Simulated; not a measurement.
Mg0.875Cd0.125O (rock salt type, (001) cell of 16 atoms) strained to MgO (held in plane at the lattice of MgO; the alloy is one fixed pattern in a 16-atom cell, repeated, and so ordered), space group P4/mmm.

The geometry comes from a PBE relaxation.

```
CELL_PARAMETERS angstrom
      6.01552     0.00000     0.00000
      0.00000     6.01552     0.00000
      0.00000     0.00000     4.42064
ATOMIC_POSITIONS crystal
  Mg 0.00000 0.00000 0.00000
  Cd 0.00000 0.50000 0.00000
  Mg 0.50000 0.00000 0.00000
  Mg 0.50000 0.50000 0.00000
  O  0.26308 0.23692 0.00000
  O  0.26308 0.76308 0.00000
  O  0.73692 0.23692 0.00000
  O  0.73692 0.76308 0.00000
  Mg 0.25401 0.24599 0.50000
  Mg 0.25401 0.75401 0.50000
  Mg 0.74599 0.24599 0.50000
  Mg 0.74599 0.75401 0.50000
  O  0.00000 0.00000 0.50000
  O  0.00000 0.50000 0.50000
  O  0.50000 0.00000 0.50000
  O  0.50000 0.50000 0.50000
```

All values below come from HSE06 (plane waves to 420 eV, PAW). No spin–orbit coupling. Its k-point mesh 3×3×4, Fermi–Dirac width 0.01 eV. HSE06 ran on meshes of its own (3×3×4); its edges and gaps are taken over the mesh and over extra points off it, mostly where PBE has its edges.

Question: List the levels next to the gap at (0.500, 0.500, 0.500) of this cell's own (folded) zone, from the top of the valence band (the table ends after a fixed count of bands, which can cut a degenerate set).

Answer: 
```csv
band,E − E_v (eV)
v4,-1.735
v3,-1.735
v2,-1.016
v1,0.000
c1,8.415
c2,8.877
c3,9.238
c4,9.238
```
